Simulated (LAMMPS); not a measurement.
System: a free-standing liquid film of Al with 25 % of Al sites Cu, 2156 atoms, at 1250 K.

Method: classical MD, pair style adp, file AlCu.adp; code LAMMPS.

The surface tension is 0.80 ± 0.04 N/m. The excess potential energy of the surface comes out as 0.89 J/m². The number density in the middle is 0.0638 Å⁻³ and the cost comes out as roughly 25 core-minutes.

Potential: file AlCu.adp of the LAMMPS distribution; its header cites Apostol and Mishin, Phys Rev B 83, 054116 (2011).

Uncertainties are statistical and leave out the potential's own error. The run of 100 ps is too short for Cu to even out across the film: the broad dips and humps of its profile in the interior, and the difference between the two halves, are not equilibrium layering.

| z (Å) | number density (Å⁻³), Al | number density (Å⁻³), Cu |
|---|---|---|
| -25.55 | 0.0000 | 0.0000 |
| -24.55 | 0.0001 | 0.0000 |
| -23.54 | 0.0015 | 0.0004 |
| -22.54 | 0.0155 | 0.0021 |
| -21.54 | 0.0406 | 0.0057 |
| -20.54 | 0.0490 | 0.0123 |
| -19.54 | 0.0465 | 0.0174 |
| -18.53 | 0.0497 | 0.0170 |
| -17.53 | 0.0472 | 0.0185 |
| -16.53 | 0.0467 | 0.0183 |
| -15.53 | 0.0487 | 0.0176 |
| -14.53 | 0.0472 | 0.0192 |
| -13.53 | 0.0486 | 0.0157 |
| -12.52 | 0.0478 | 0.0162 |
| -11.52 | 0.0479 | 0.0132 |
| -10.52 | 0.0516 | 0.0098 |
| -9.520 | 0.0491 | 0.0111 |
| -8.520 | 0.0492 | 0.0115 |
| -7.510 | 0.0488 | 0.0121 |
| -6.510 | 0.0492 | 0.0114 |
| -5.510 | 0.0497 | 0.0130 |
| -4.510 | 0.0479 | 0.0145 |
| -3.510 | 0.0495 | 0.0122 |
| -2.500 | 0.0485 | 0.0160 |
| -1.500 | 0.0465 | 0.0187 |
| -0.5000 | 0.0460 | 0.0193 |
| 0.5000 | 0.0491 | 0.0182 |
| 1.500 | 0.0473 | 0.0186 |
| 2.500 | 0.0464 | 0.0186 |
| 3.510 | 0.0478 | 0.0161 |
| 4.510 | 0.0481 | 0.0191 |
| 5.510 | 0.0460 | 0.0181 |
| 6.510 | 0.0508 | 0.0150 |
| 7.510 | 0.0458 | 0.0161 |
| 8.520 | 0.0508 | 0.0181 |
| 9.520 | 0.0466 | 0.0157 |
| 10.52 | 0.0493 | 0.0176 |
| 11.52 | 0.0481 | 0.0145 |
| 12.52 | 0.0496 | 0.0180 |
| 13.53 | 0.0447 | 0.0210 |
| 14.53 | 0.0485 | 0.0205 |
| 15.53 | 0.0475 | 0.0209 |
| 16.53 | 0.0445 | 0.0237 |
| 17.53 | 0.0480 | 0.0214 |
| 18.53 | 0.0462 | 0.0203 |
| 19.54 | 0.0469 | 0.0139 |
| 20.54 | 0.0432 | 0.0071 |
| 21.54 | 0.0162 | 0.0013 |
| 22.54 | 0.0017 | 0.0000 |
| 23.54 | 0.0000 | 0.0000 |
